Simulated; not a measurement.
**NaI: pressure series**

The parent structure is NaI in the rock salt structure (space group Fm-3m, No. 225).

```xyz
2
Lattice="0.0000 3.2640 3.2640 3.2640 0.0000 3.2640 3.2640 3.2640 0.0000" Properties=species:S:1:pos:R:3 pbc="T T T"
Na     0.0000     0.0000     0.0000
I      3.2640     3.2640     3.2640
```

Cell and atoms are relaxed at each pressure.

Calculations: PBE, scalar-relativistic without spin-orbit coupling.

Notes on the quantities. enthalpy: H = E + PV relative to the base's energy.

```csv
variant,density,electron mass,enthalpy
base,3.58 g/cm³,0.27 mₑ (at Γ),–
pressure −2 GPa,2.87 g/cm³,0.31 mₑ (at Γ),-0.48 eV/atom
pressure −1 GPa,3.30 g/cm³,0.28 mₑ (at Γ),-0.23 eV/atom
pressure 0.3 GPa,3.65 g/cm³,0.27 mₑ (at Γ),+0.06 eV/atom
pressure 0.7 GPa,3.73 g/cm³,0.27 mₑ (at Γ),+0.15 eV/atom
pressure 1.5 GPa,3.88 g/cm³,0.26 mₑ (at Γ),+0.31 eV/atom
pressure 3 GPa,4.12 g/cm³,0.25 mₑ (at Γ),+0.60 eV/atom
pressure 5 GPa,4.39 g/cm³,0.25 mₑ (at Γ),+0.97 eV/atom
pressure 7.5 GPa,4.66 g/cm³,0.24 mₑ (at Γ),+1.40 eV/atom
pressure 10 GPa,4.90 g/cm³,0.24 mₑ (at Γ),+1.80 eV/atom
```

With I present, leaving out spin-orbit coupling can change the band edges. The levels and masses belong to the bands next to the band gap. Load acts through the strain it causes; cell and atoms are relaxed under it. Effective masses come from finite differences of ±0.01 Å⁻¹. Whether these cells are dynamically stable was not tested. No other phases were tried under pressure.
